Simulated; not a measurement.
# A computed series for PbTe: pressure series

Consider PbTe in the rock salt structure (space group Fm-3m, No. 225).

```
PbTe
1.0
    0.00000     3.22099     3.22099
    3.22099     0.00000     3.22099
    3.22099     3.22099     0.00000
Te Pb
1 1
Direct
  0.00000   0.00000   0.00000
  0.50000   0.50000   0.50000
```

Cell and atoms are relaxed at each pressure.

Level of theory: PBEsol, PAW, 420 eV (spin-orbit coupling left out).

Notes on the quantities. hole mass: principal values.

```tsv
change	band gap	hole mass	shortest interatomic distance
base	0.65 eV	0.073, 0.073, 0.38 mₑ (at L)	3.221 Å
pressure −2 GPa	0.75 eV	0.088, 0.088, 0.45 mₑ (at L)	3.275 Å
pressure −1 GPa	0.70 eV	0.080, 0.080, 0.41 mₑ (at L)	3.247 Å
pressure 0.3 GPa	0.63 eV	0.071, 0.071, 0.37 mₑ (at L)	3.214 Å
pressure 0.7 GPa	0.61 eV	0.069, 0.069, 0.36 mₑ (at L)	3.205 Å
pressure 1.5 GPa	0.57 eV	0.064, 0.064, 0.33 mₑ (at L)	3.188 Å
pressure 3 GPa	0.51 eV	0.057, 0.057, 0.29 mₑ (at L)	3.159 Å
pressure 5 GPa	0.42 eV	0.048, 0.048, 0.25 mₑ (at L)	3.125 Å
pressure 7.5 GPa	0.32 eV	0.040, 0.040, 0.19 mₑ (at L)	3.089 Å
pressure 10 GPa	0.22 eV	–	3.057 Å
```

Spin-orbit coupling, missing from these runs, narrows the gap of PbTe at L by an amount comparable to the gap itself, so the gaps here are much too large, and the masses and the trend under pressure can change with it too. Load acts through the strain it causes; cell and atoms are relaxed under it. Masses are band curvatures over ±0.01 Å⁻¹ around the edge. Stability against distortions was not tested. No other phases were tried under pressure.
